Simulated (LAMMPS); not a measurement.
MD from the crystal across the composition of HfO2 (fluorite) with a share x of Hf sites La and one O vacancy for every two La, which keeps the cell neutral; all at 2500 K and zero pressure.

All values are model results, not measurements: classical MD, Buckingham potential of Lewis and Catlow, J. Phys. C 18, 1149 (1985), first set, used with rigid ions (no shells), PPPM sums, short-range terms cut at 10 Å, modified for these runs by an r^-4 repulsive force inside the short-range force's maximum (LAMMPS).

```json
[
 {"x": "0.08", "volume": "12.113 ± 0.002 Å³/atom", "state": "superionic: O diffuses in a host lattice that stays in place", "enthalpy": "-35.476 ± 0.002 eV/atom", "self-diffusion coefficient of O (not corrected for cell size)": "(1.6 ± 0.2) × 10^-6 cm²/s", "T (K)": "2500"},
 {"x": "0.16", "volume": "12.6062 ± 0.0009 Å³/atom", "state": "superionic: O diffuses in a host lattice that stays in place", "enthalpy": "-34.671 ± 0.001 eV/atom", "self-diffusion coefficient of O (not corrected for cell size)": "not given", "T (K)": "2500"},
 {"x": "0.3", "volume": "13.559 ± 0.002 Å³/atom", "state": "superionic: O diffuses in a host lattice that stays in place", "enthalpy": "-33.176 ± 0.002 eV/atom", "self-diffusion coefficient of O (not corrected for cell size)": "(2.3 ± 0.3) × 10^-6 cm²/s", "T (K)": "2500"}
]
```

Caution: the potential ionic pair potential lewis1985a is fitted to static crystal properties with a polarisable anion, which is rigid here.

Caution: the random arrangement on this lattice is imposed, and need not be a phase that exists in equilibrium.

Caution: a run this short can hold a crystal over, or a liquid under, the potential's own melting point, which these runs don't give.

States go by the mean squared displacement: a species diffuses where it passes 1.5 Å², still rises and gives D over 1e-6 cm²/s; a crystal has left its structure where atoms lie 0.35 Å off their sites on average or a cubic box changes its shape by 3 %, or the axial ratios of another lie 8 % off the starting cell's, which the potential's own relaxation can also do.

Errors of D are the spread over four groups of atoms in one short run; a floor of about 5 %, a picked value, is safer.

Enthalpies count from separated ions at rest, not from atoms or elements, so their rise with x, as La³⁺ and vacancies replace Hf⁴⁺ and O²⁻, says nothing by itself about stability.

The ± values are statistical; the model's systematic error is not in them.
